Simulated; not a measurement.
How far to go with the k-point mesh: Y (P-3m1, 2 atoms in the cell)

```yaml
crystal:
  lattice:
    - [1.81953, -3.15151, 0.00000]
    - [1.81953, 3.15151, 0.00000]
    - [0.00000, 0.00000, 5.71281]
  atoms:
    - { symbol: Y, position: [0.33333, 0.66667, 0.25875] }
    - { symbol: Y, position: [0.66667, 0.33333, 0.75000] }
```

Method: PBE (plane waves, PAW).

Base settings: basis.ecutwfc = 30.9 Ry; kpoints.mp_grid.grid = 10 10 6; hamiltonian.xc = pbe; hamiltonian.pseudopotentials = {kind: paw} (the program's default PAW files); scf.occupations.method = gaussian; scf.occupations.width = 0.0073 Ry.

The second cell is the first with its lattice scaled by 0.98.

Only quantities that move along the ladder and can be compared are tabulated.

The count of work is k-points × plane waves × bands × iterations; it is no time. 

The starting cell has typed, rounded lattice constants, without a prior relaxation at this level. Its lattice was rescaled by up to half a per cent. One atom was moved a little off its site on purpose. The program's pressure includes its estimate of the finite-basis (Pulay) stress.

Steps (kpoints.mp_grid.grid): 2 2 1; 2 2 2; 3 3 2; 4 4 2; 4 4 3; 5 5 3; 6 6 3; 6 6 4; 7 7 4; 8 8 5; 9 9 5; 10 10 6; 11 11 6; 12 12 7; 14 14 8; 15 15 8; 17 17 9; 18 18 10; 20 20 11; 23 23 13; 25 25 14; 28 28 16; 31 31 17; 34 34 19.

### Question
What is the coarsest kpoints.mp_grid.grid that holds the free energy within 2 meV/atom of the last step, with all finer ones?

### Answer
9 9 5, at 0.025 of the last step's count of work; the step before is off by 4.8 meV/atom.

### Question
What is the coarsest kpoints.mp_grid.grid that holds the energy of the compressed cell less the first within 1 meV/atom of the last step, with all finer ones?

### Answer
8 8 5, at 0.020 of the last step's count of work; the step before is off by 1.8 meV/atom.

### Question
What is the coarsest kpoints.mp_grid.grid that holds the forces within 0.02 eV/Å of the last step, with all finer ones?

### Answer
5 5 3, at 0.0060 of the last step's count of work; the step before is off by 0.024 eV/Å.

| kpoints.mp_grid.grid | free energy less the last step's (meV/atom) | energy of the compressed cell less the first (meV/atom) | pressure (GPa) | largest difference of a force vector from the last step's (eV/Å) | count of work / last |
|---|---|---|---|---|---|
| 2 2 1 | -615.80 | -91.73 | -8.28 | 0.043 | 0.0012 |
| 2 2 2 | -469.50 | -51.54 | -4.94 | 0.068 | 0.0020 |
| 3 3 2 | 48.31 | 7.64 | -0.53 | 0.018 | 0.0035 |
| 4 4 2 | 24.00 | 30.25 | 1.10 | 0.053 | 0.0040 |
| 4 4 3 | 26.43 | 15.64 | 0.25 | 0.024 | 0.0045 |
| 5 5 3 | 22.09 | 18.17 | 0.25 | 0.010 | 0.0060 |
| 6 6 3 | -7.44 | 12.36 | -0.22 | 0.012 | 0.0085 |
| 6 6 4 | -6.70 | 19.45 | 0.27 | 0.007 | 0.012 |
| 7 7 4 | -4.11 | 19.42 | 0.26 | 0.005 | 0.014 |
| 8 8 5 | 4.76 | 17.94 | 0.20 | 0.007 | 0.020 |
| 9 9 5 | 0.54 | 17.38 | 0.16 | 0.006 | 0.025 |
| 10 10 6 | -1.32 | 17.21 | 0.11 | 0.005 | 0.036 |
| 11 11 6 | -1.33 | 16.94 | 0.10 | 0.001 | 0.042 |
| 12 12 7 | 0.77 | 18.31 | 0.21 | 0.003 | 0.056 |
| 14 14 8 | -0.56 | 17.28 | 0.13 | 0.001 | 0.084 |
| 15 15 8 | -0.25 | 17.39 | 0.14 | 0.001 | 0.096 |
| 17 17 9 | 0.13 | 17.82 | 0.17 | 0.000 | 0.13 |
| 18 18 10 | 0.08 | 17.62 | 0.16 | 0.000 | 0.16 |
| 20 20 11 | -0.04 | 17.67 | 0.16 | 0.000 | 0.21 |
| 23 23 13 | 0.00 | 17.66 | 0.16 | 0.000 | 0.33 |
| 25 25 14 | 0.01 | 17.66 | 0.16 | 0.000 | 0.42 |
| 28 28 16 | 0.00 | 17.66 | 0.16 | 0.000 | 0.59 |
| 31 31 17 | 0.00 | 17.65 | 0.16 | 0.000 | 0.75 |
| 34 34 19 | 0.00 | 17.65 | 0.16 | 0.000 | 1.0 |

The energy difference between the two cells stays within 1 meV/atom of the last step's from 8 8 5 on, the total only from 12 12 7 on: much of the error is common to both cells and cancels.

Two neighbours can agree and both be off: 6 6 3 and 6 6 4 differ by 0.74 meV/atom in the free energy, yet lie about 6.7 meV/atom from the last step.

Keys are those of the program.
